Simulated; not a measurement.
This input is the reference run, BaH2 (space group P-3m1, No. 164), at PBEsol-D3(BJ), no SOC:

Input:
```yaml
crystal:
  lattice:
    - [3.8637744685, 0, 0]
    - [-1.9318872342, 3.3461268442, 0]
    - [0, 0, 3.2393068497]
  atoms:
    - { symbol: Ba, position: [0, 0, 0] }
    - { symbol: H, position: [0.3333333333, 0.6666666667, 0.4405055269] }
    - { symbol: H, position: [0.6666666667, 0.3333333333, 0.5594944731] }
basis: { ecutwfc: 420, ecutrho_ratio: 4, xc_grid: 2, fft_grid_basis: typed }
kpoints: { mp_grid: { grid: [10, 10, 10] } }
hamiltonian:
  xc: pbesol
  dispersion: d3bj
  pseudopotentials: { kind: paw }
scf: { occupations: { method: fermi_dirac, width: 0.05 }, convergence: { dr2_threshold: 0.0000000003 } }
output: { forces: true, stress: true }
checkpoint: { write: state.ck, write_every: 1000 }
```

Problem. Write the input for this change: Rb takes the place of H on all its sites, then cell and atoms are relaxed.

Solution. 
Input:
```yaml
crystal:
  lattice:
    - [4.2755455091, 0, 0]
    - [-2.1377727545, 3.702731026, 0]
    - [0, 0, 3.584526987]
  atoms:
    - { symbol: Ba, position: [0, 0, 0] }
    - { symbol: Rb, position: [0.3333333333, 0.6666666667, 0.4405055269] }
    - { symbol: Rb, position: [0.6666666667, 0.3333333333, 0.5594944731] }
basis: { ecutwfc: 420, ecutrho_ratio: 4, xc_grid: 2, fft_grid_basis: typed }
kpoints: { mp_grid: { grid: [9, 9, 9] } }
hamiltonian:
  xc: pbesol
  dispersion: d3bj
  pseudopotentials: { kind: paw }
scf: { occupations: { method: fermi_dirac, width: 0.05 } }
relax: { f_tol: 0.01, max_steps: 80, cell: { stress_tol: 0.02 } }
output: { forces: true, stress: true }
```
This is the input that was run first; later rounds refined it; other choices of cell and start are equally valid.

A substituted structure can be a hypothetical phase: it was relaxed in the symmetry of its start and not tested for stability. BaH2 in this structure type is a model phase that may not exist. Rb2Ba changed shape or symmetry markedly on relaxing and may have left the parent's structure type.
